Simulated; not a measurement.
WO3: response to strain

The parent structure is WO₃ (space group P4/nmm, No. 129; a = 5.3429 Å, c = 4.0153 Å). Axes: x, y, z lie along a, b, c of the conventional cell.

Strains are applied to the cell and any free atomic positions relax; under stress the whole cell relaxes.

Computed with PBE (PAW, no SOC).

Question: Only one of these has a direct gap. Which?
(A) uniaxial strain ε_yy = −1.82 %
(B) uniaxial stress, 1 GPa tension along x
(C) uniaxial stress, 0.5 GPa tension along x
(D) isotropic strain +1.72 %

Answer: A, uniaxial strain ε_yy = −1.82 %. Computed: isotropic strain +1.72 %: indirect, Z → Γ; uniaxial strain ε_yy = −1.82 %: direct at Z; uniaxial stress, 0.5 GPa tension along x: indirect, Z → Γ; uniaxial stress, 1 GPa tension along x: indirect, Z → Γ

Spin-orbit coupling, missing from the scalar runs, can matter with W. Beyond what the load breaks, stability against distortions was not tested. Labels are those of the standard path for the cell's own space group.
